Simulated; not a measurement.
Ni on monolayer 1H MoS2, one in a 3x3 cell, energies for each (79.0 Å²). Energies are against an atom of fcc Ni, ferromagnetic, without zero-point or thermal terms; each row is named by its start.

Host crystal: monolayer 1H MoS2, with a band gap (PBE, scalar-relativistic without spin-orbit coupling).

These are PBE (plane waves to 420 eV, PAW) values and carry that method's errors.

Model: 28-atom slab, 2x2x1 mesh, Fermi-Dirac 0.01 eV, dipole correction, 1 atoms held, the rest relaxed; each run with such symmetry as its start has; spin-polarised, no spin-orbit, no U, no dispersion correction.

A negative adsorption energy means that the adsorbate is more stable on the surface than in its reference. Starts that drift may end in the same place. Heights count from the host atoms within 0.3 Å of the top one.

```tsv
starting site	E_ads (eV)	height (Å)	nearest host atom (Å)	bonded to	change of the vacuum step (eV)	lateral drift (Å)	moment (μB)
top S	3.13	1.95	S 1.95	S	-0.89	0.0	0.0
over Mo at depth 1.6 Å	1.43	0.97	S 2.12	Mo + 3 S	-0.43	0.0	0.0
hollow S-S-S	1.75	0.61	S 2.06	3 Mo + 3 S	___	0.0	0.0
bridge S-S (span 3.2 Å)	1.43	0.97	S 2.12	Mo + 3 S	-0.43	0.9	0.0
```

Q: What belongs in the gaps?

A: 
- hollow S-S-S, change of the vacuum step (eV): -0.27
